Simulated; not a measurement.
We look at the formation energy of Mg4C23 (Pm-3n) from the elements. Reaction: 4 Mg (hcp) + 23 C (graphite) → Mg4C23 (Pm-3n). Negative: the products are lower in energy. The value is per atom of the solid.

Mg4C23 (Pm-3n), 54 atoms in the cell; this is a structure built by hand that this text hasn't matched to a measured one, k-point mesh 5×5×5 on the run's own vectors.
```xyz
54
Lattice="7.1512 0.0000 0.0000 0.0000 7.1512 0.0000 0.0000 0.0000 7.1512" Properties=species:S:1:pos:R:3 pbc="T T T"
C      1.7878     0.0000     3.5756
C      5.3634     0.0000     3.5756
C      3.5756     1.7878     0.0000
C      3.5756     5.3634     0.0000
C      0.0000     3.5756     1.7878
C      0.0000     3.5756     5.3634
C      1.3228     1.3228     1.3228
C      5.8284     5.8284     1.3228
C      5.8284     1.3228     5.8284
C      1.3228     5.8284     5.8284
C      4.8984     4.8984     2.2528
C      2.2528     2.2528     2.2528
C      4.8984     2.2528     4.8984
C      2.2528     4.8984     4.8984
C      5.8284     5.8284     5.8284
C      1.3228     1.3228     5.8284
C      1.3228     5.8284     1.3228
C      5.8284     1.3228     1.3228
C      2.2528     2.2528     4.8984
C      4.8984     4.8984     4.8984
C      2.2528     4.8984     2.2528
C      4.8984     2.2528     2.2528
C      0.0000     2.0928     1.2197
C      0.0000     5.0584     1.2197
C      0.0000     2.0928     5.9315
C      0.0000     5.0584     5.9315
C      1.2197     0.0000     2.0928
C      1.2197     0.0000     5.0584
C      5.9315     0.0000     2.0928
C      5.9315     0.0000     5.0584
C      2.0928     1.2197     0.0000
C      5.0584     1.2197     0.0000
C      2.0928     5.9315     0.0000
C      5.0584     5.9315     0.0000
C      5.6684     3.5756     2.3559
C      1.4828     3.5756     2.3559
C      5.6684     3.5756     4.7953
C      1.4828     3.5756     4.7953
C      3.5756     4.7953     1.4828
C      3.5756     4.7953     5.6684
C      3.5756     2.3559     1.4828
C      3.5756     2.3559     5.6684
C      4.7953     5.6684     3.5756
C      4.7953     1.4828     3.5756
C      2.3559     5.6684     3.5756
C      2.3559     1.4828     3.5756
Mg     0.0000     0.0000     0.0000
Mg     3.5756     3.5756     3.5756
Mg     1.7878     3.5756     0.0000
Mg     5.3634     3.5756     0.0000
Mg     0.0000     1.7878     3.5756
Mg     0.0000     5.3634     3.5756
Mg     3.5756     0.0000     1.7878
Mg     3.5756     0.0000     5.3634
```

Mg (hcp, P6₃/mmc), 2 atoms in the cell, k-point mesh 24×24×12 on the run's own vectors. Conventional cell: a = b = 3.1370 Å, c = 5.1011 Å, α = β = 90.00°, γ = 120.00°.

C (graphite, P6₃/mmc), 4 atoms in the cell, k-point mesh 18×18×6 on the run's own vectors. Conventional cell: a = b = 2.465 Å, c = 6.742 Å, α = β = 90.00°, γ = 120.00°.

Computed with an electronic-structure code (plane waves, PAW), the program's default PAW set, cutoff 420 eV, 500 eV for r2SCAN. The structures are at rest with PBE+D3(BJ); other levels are single points on them. Neutral cells; Fermi-Dirac smearing of at most 0.10 eV in the solids, energies taken to zero width. The lattices are those relaxed with PBE+D3(BJ), so at other levels the solids can be strained, which adds to the spread. Larger cells are relaxed from a start prepared with the learned potential CHGNet, on a coarser mesh till forces fall under 0.03 eV/Å, which some starts already meet. A dispersion term (D3(BJ), or D4 for r2SCAN) was computed beside these levels and is taken off wherever the name lacks it. Static lattices, no vibrational contributions. No structure search was made; lower ones may exist.

### Question
Estimate the value that PBE+D3(BJ) returns for this input.

### Answer
0.87 eV/atom, for 4 Mg (hcp) + 23 C (graphite) → Mg4C23 (Pm-3n).

### Question
How does the value move with the functional?

### Answer
| Level | value (eV/atom) | less PBE+D3(BJ) |
|---|---|---|
| PBE | 0.92 | 0.05 |
| r2SCAN+D4 | 0.93 | 0.06 |

The levels shown span 0.06 eV/atom, from PBE+D3(BJ) (0.87) to r2SCAN+D4 (0.93).

The program is an electronic-structure code.
